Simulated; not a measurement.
A 96-atom cell of Cu on the Hf site in polar orthorhombic HfO2 (PBE cell), charge −2, off equilibrium (a step of a relaxation). These are HSE06, PAW (plane waves to 420 eV) values and carry that method's errors. Γ-point k-points, spin-polarised from a moment of 1 μB. The relaxation began from a geometry prepared with PBE, with small random moves.

```
96
Lattice="10.588 0.000 0.000 0.000 10.138 0.000 0.000 0.000 10.202" Properties=species:S:1:pos:R:3 pbc="T T T"
Cu     0.289     1.119     1.484
Hf     2.461     1.338     3.870
Hf     2.771     3.680     1.295
Hf     5.107     3.716     3.857
O      0.752     0.294     3.436
O      1.338     2.891    -0.071
O      1.436     2.655     2.561
O      1.900     0.345     0.617
O      3.358     4.728     3.147
O      3.865     2.332     0.039
O      4.078     2.359     2.584
O      4.543     4.745     0.555
Hf     0.202     1.348     6.382
Hf     2.398     1.360     9.033
Hf     2.822     3.701     6.412
Hf     5.109     3.721     8.972
O      0.713     0.338     8.220
O      1.228     2.725     5.113
O      1.447     2.680     7.628
O      1.991     0.354     5.776
O      3.359     4.738     8.213
O      3.875     2.356     5.134
O      4.104     2.377     7.678
O      4.582     4.733     5.673
Hf     0.171     6.420     1.338
Hf     2.463     6.396     3.888
Hf     2.799     8.800     1.326
Hf     5.123     8.783     3.873
O      0.725     5.379     3.120
O      1.193     7.782     0.042
O      1.447     7.785     2.613
O      1.944     5.445     0.621
O      3.382     9.807     3.124
O      3.837     7.444     0.038
O      4.094     7.422     2.588
O      4.564     9.790     0.589
Hf     0.165     6.384     6.453
Hf     2.466     6.398     8.998
Hf     2.826     8.787     6.465
Hf     5.117     8.807     8.985
O      0.720     5.395     8.243
O      1.186     7.758     5.164
O      1.477     7.751     7.709
O      1.945     5.409     5.705
O      3.350     9.800     8.280
O      3.840     7.432     5.141
O      4.125     7.442     7.695
O      4.594     9.795     5.681
Hf     5.434     1.356     1.317
Hf     7.776     1.364     3.833
Hf     8.116     3.704     1.311
Hf    10.423     3.637     3.777
O      6.016     0.333     3.124
O      6.424     2.680     0.024
O      6.704     2.716     2.561
O      7.197     0.336     0.570
O      8.670     4.707     3.124
O      8.986     2.562    -0.133
O      9.339     2.307     2.526
O      9.866     4.778     0.576
Hf     5.478     1.356     6.408
Hf     7.762     1.374     8.966
Hf     8.149     3.727     6.397
Hf    10.420     3.684     8.995
O      6.000     0.344     8.216
O      6.505     2.713     5.115
O      6.747     2.713     7.667
O      7.236     0.342     5.683
O      8.684     4.788     8.147
O      9.165     2.350     5.091
O      9.407     2.367     7.611
O      9.878     4.723     5.637
Hf     5.465     6.413     1.316
Hf     7.777     6.412     3.862
Hf     8.147     8.838     1.340
Hf    10.400     8.768     3.918
O      6.026     5.390     3.112
O      6.479     7.774     0.031
O      6.730     7.766     2.585
O      7.207     5.391     0.554
O      8.627     9.771     3.192
O      9.122     7.449     0.045
O      9.377     7.393     2.599
O      9.864     9.791     0.628
Hf     5.474     6.408     6.426
Hf     7.782     6.415     8.974
Hf     8.125     8.802     6.446
Hf    10.402     8.852     9.037
O      6.011     5.402     8.228
O      6.488     7.765     5.136
O      6.761     7.762     7.683
O      7.218     5.398     5.654
O      8.629     9.805     8.261
O      9.117     7.409     5.172
O      9.419     7.458     7.723
O      9.879     9.760     5.745
```

Task: Which atoms (counted from 1) feel the largest forces, and how much energy is released by the end of this relaxation?

Result: 
```csv
atom,Fx,Fy,Fz,size (eV/Å)
Cu1,-0.38,0.20,0.19,0.48
Hf14,0.21,0.09,-0.23,0.33
O81,0.17,-0.22,-0.15,0.32
```
Relaxation lowers the energy by 0.066 eV.
